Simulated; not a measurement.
The reference is Mg2Ge in the anti-fluorite structure (space group Fm-3m, No. 225; a = 6.3644 Å).

Now apply this change: every Ge is replaced by C; the structure is relaxed again.

Levels (PAW): PBEsol (420 eV, spin-orbit coupling left out); PBEsol+SOC (420 eV, spin-orbit coupling included).

The geometry is relaxed with PBEsol.

| Item | Value |
|---|---|
| PBEsol gap character | indirect, Γ → X |
| PBEsol lowest conduction level above the VBM at special points | X 0.69 eV; Γ 1.48 eV; U 2.08 eV; K 2.08 eV |

### Question
What does PBEsol+SOC give at this geometry for the gap character, valence-band top at Γ and lowest conduction level above the VBM at special points?

### Answer
The gap character remains indirect, Γ → X; the valence-band top at Γ (three highest Kramers pairs, from the VBM) is 0.00, 0.00, -0.01 eV; the lowest conduction level above the VBM at special points stays X 0.69 eV; Γ 1.48 eV; U 2.08 eV; K 2.08 eV.

Single points use the geometry relaxed with PBEsol. The spin-orbit shifts are approximate. No phonon test of stability was made. As relaxed here, Mg2C is a hypothetical phase, not in the database extracts checked. A zero or small gap of Mg2Ge can be the functional's error rather than a property of the material.
